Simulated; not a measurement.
Start of a relaxation of (AlAs)1/(InAs)17 zinc blende (001) superlattice on AlAs:

```
CELL_PARAMETERS angstrom
      4.05122     0.00000     0.00000
      0.00000     4.05122     0.00000
      0.00000     0.00000    58.18813
ATOMIC_POSITIONS crystal
  Al 0.00000 0.00000 0.00000
  As 0.50000 0.00000 0.02461
  In 0.50000 0.50000 0.05257
  As 0.00000 0.50000 0.08053
  In 0.00000 0.00000 0.10850
  As 0.50000 0.00000 0.13646
  In 0.50000 0.50000 0.16443
  As 0.00000 0.50000 0.19239
  In 0.00000 0.00000 0.22036
  As 0.50000 0.00000 0.24832
  In 0.50000 0.50000 0.27629
  As 0.00000 0.50000 0.30425
  In 0.00000 0.00000 0.33221
  As 0.50000 0.00000 0.36018
  In 0.50000 0.50000 0.38814
  As 0.00000 0.50000 0.41611
  In 0.00000 0.00000 0.44407
  As 0.50000 0.00000 0.47204
  In 0.50000 0.50000 0.50000
  As 0.00000 0.50000 0.52796
  In 0.00000 0.00000 0.55593
  As 0.50000 0.00000 0.58389
  In 0.50000 0.50000 0.61186
  As 0.00000 0.50000 0.63982
  In 0.00000 0.00000 0.66779
  As 0.50000 0.00000 0.69575
  In 0.50000 0.50000 0.72371
  As 0.00000 0.50000 0.75168
  In 0.00000 0.00000 0.77964
  As 0.50000 0.00000 0.80761
  In 0.50000 0.50000 0.83557
  As 0.00000 0.50000 0.86354
  In 0.00000 0.00000 0.89150
  As 0.50000 0.00000 0.91947
  In 0.50000 0.50000 0.94743
  As 0.00000 0.50000 0.97539
```

These are PBE (plane waves to 420 eV, PAW) values and carry that method's errors. Scalar-relativistic, without spin–orbit coupling. Its k-point mesh 8×8×1, Fermi–Dirac width 0.01 eV.

Held fixed: cell quantities a, b, angles; free forces relaxed under 0.02 eV/Å.

Problem. What does it relax into, and how much energy is released?

Solution. The energy falls by 0.155 eV, and the end has space group P-4m2, which the start had and the run cannot lower.

```
CELL_PARAMETERS angstrom
      4.05122     0.00000     0.00000
      0.00000     4.05122     0.00000
      0.00000     0.00000    59.40271
ATOMIC_POSITIONS crystal
  Al 0.00000 0.00000 0.00000
  As 0.50000 0.00000 0.02382
  In 0.50000 0.50000 0.05207
  As 0.00000 0.50000 0.08002
  In 0.00000 0.00000 0.10800
  As 0.50000 0.00000 0.13601
  In 0.50000 0.50000 0.16401
  As 0.00000 0.50000 0.19202
  In 0.00000 0.00000 0.22002
  As 0.50000 0.00000 0.24802
  In 0.50000 0.50000 0.27602
  As 0.00000 0.50000 0.30403
  In 0.00000 0.00000 0.33202
  As 0.50000 0.00000 0.36002
  In 0.50000 0.50000 0.38802
  As 0.00000 0.50000 0.41602
  In 0.00000 0.00000 0.44401
  As 0.50000 0.00000 0.47201
  In 0.50000 0.50000 0.50000
  As 0.00000 0.50000 0.52799
  In 0.00000 0.00000 0.55599
  As 0.50000 0.00000 0.58398
  In 0.50000 0.50000 0.61198
  As 0.00000 0.50000 0.63998
  In 0.00000 0.00000 0.66798
  As 0.50000 0.00000 0.69597
  In 0.50000 0.50000 0.72398
  As 0.00000 0.50000 0.75198
  In 0.00000 0.00000 0.77998
  As 0.50000 0.00000 0.80798
  In 0.50000 0.50000 0.83599
  As 0.00000 0.50000 0.86399
  In 0.00000 0.00000 0.89200
  As 0.50000 0.00000 0.91998
  In 0.50000 0.50000 0.94793
  As 0.00000 0.50000 0.97618
```
